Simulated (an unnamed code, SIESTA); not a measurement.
An unnamed-code input for a self-consistent single point of YB₂ (P6/mmm, 3 atoms in the cell) (DFT, PBEsol, plane waves, PAW files made with PBE):

Unnamed-code input:
```yaml
# YB2
crystal:
  lattice:
    - [3.23482300, 0.00000000, 0.00000000]
    - [-1.61741200, 2.80143900, 0.00000000]
    - [0.00000000, 0.00000000, 3.78525000]
  atoms:
    - { symbol: Y, position_ang: [0.00000000, 0.00000000, 0.00000000] }
    - { symbol: B, position_ang: [-0.00000195, 1.86762693, 1.89262500] }
    - { symbol: B, position_ang: [1.61741295, 0.93381207, 1.89262500] }
basis:
  ecutwfc: 420.0
kpoints:
  mp_grid: { grid: [8, 8, 6] }
hamiltonian:
  xc: pbesol
  pseudopotentials: { paw: { folder: ./paw }, kind: paw }
scf:
  occupations: { method: fermi_dirac, width: 0.1 }
output:
  forces: true
  eigenvalues: true
  stress: true
```

**Question.** Translate this input to SIESTA.

**Answer.** One input that does it (others would too):

```
# files in the folder: Y.psml B.psml (PseudoDojo PBEsol standard)
SystemName  YB2
SystemLabel YB2

NumberOfAtoms                3
NumberOfSpecies              2
%block ChemicalSpeciesLabel
  1 39 Y
  2 5 B
%endblock ChemicalSpeciesLabel
LatticeConstant              1.0 Bohr
%block LatticeVectors
     6.112929532    0.000000000    0.000000000
    -3.056465711    5.293952465    0.000000000
     0.000000000    0.000000000    7.153085813
%endblock LatticeVectors
AtomicCoordinatesFormat      Ang
%block AtomicCoordinatesAndAtomicSpecies
     0.000000000    0.000000000    0.000000000  1
    -0.000001951    1.867626934    1.892625000  2
     1.617412951    0.933812066    1.892625000  2
%endblock AtomicCoordinatesAndAtomicSpecies

XC.functional                GGA
XC.authors                   PBEsol
PAO.BasisSize                DZP
PAO.EnergyShift              0.01 Ry
MeshCutoff                   400 Ry
%block kgrid.MonkhorstPack
    8   0   0  0.0
    0   8   0  0.0
    0   0   6  0.0
%endblock kgrid.MonkhorstPack
OccupationFunction           FD
ElectronicTemperature        1160.45 K

MaxSCFIterations             150
SCF.Mixer.Method             Broyden
SCF.Mixer.Weight             0.25
SCF.Mixer.History            8
SCF.DM.Tolerance             1.0E-04
Diag.ParallelOverK           true
WriteForces                  true
Charge.Mulliken              end
```

Basis, cutoffs, solver keys and any potentials are the target program's own. This input uses DFT, GGA PBEsol, numerical atomic orbitals DZP, PseudoDojo PBEsol standard norm-conserving potentials (rewritten from UPF to PSML). Both were run: pressure 6.02 GPa in the unnamed code and 5.56 in SIESTA. The unnamed code's pressure is the one without its finite-basis correction.

On SIESTA: the starting cell comes from a database of computed structures (which also holds hypothetical and non-ambient phases and stackings), without a prior relaxation at this level. For this run, on top of that: lattice scaled by 0.98. Values carry the incompleteness of an atom-centred basis. With a pressure of about 6 GPa the cell is away from its equilibrium volume at this level.

On the unnamed code: the starting cell comes from a database of computed structures (which also holds hypothetical and non-ambient phases and stackings), without a prior relaxation at this level. For this run, on top of that: lattice scaled by 0.98. With a pressure of about 6 GPa the cell is away from its equilibrium volume at this level.
